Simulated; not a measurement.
The reference is K2Sn2O3 (space group R-3m, No. 166; a = 6.022 Å, c = 14.089 Å (hexagonal axes)).

Levels (PAW): PBEsol (420 eV, no SOC); PBEsol+SOC (420 eV, spin-orbit coupling included).

The geometry is relaxed with PBEsol.

| Property | Value |
|---|---|
| PBEsol lowest conduction level above the VBM at special points | Γ 0.98 eV; S₂ 1.61 eV; S₀ 1.61 eV; H₂ 1.70 eV |
| PBEsol pressure | -0.01 GPa |
| PBEsol valence-band top at Γ | 0.00, -2.07, -2.14 eV |

With PBEsol+SOC at the same geometry, the lowest conduction level above the VBM at special points goes from Γ 0.98 eV; S₂ 1.61 eV; S₀ 1.61 eV; H₂ 1.70 eV to Γ 0.88 eV; S₂ 1.61 eV; S₀ 1.61 eV; H₂ 1.70 eV; the pressure hardly moves (-0.01 GPa against -0.04 GPa); the valence-band top at Γ (three highest Kramers pairs, from the VBM) goes from 0.00, -2.07, -2.14 eV to 0.00, -2.08, -2.13 eV.

Single points use the geometry relaxed with PBEsol. The spin-orbit shifts are approximate. The levels and masses belong to the bands next to the band gap. No phonon test of stability was made.
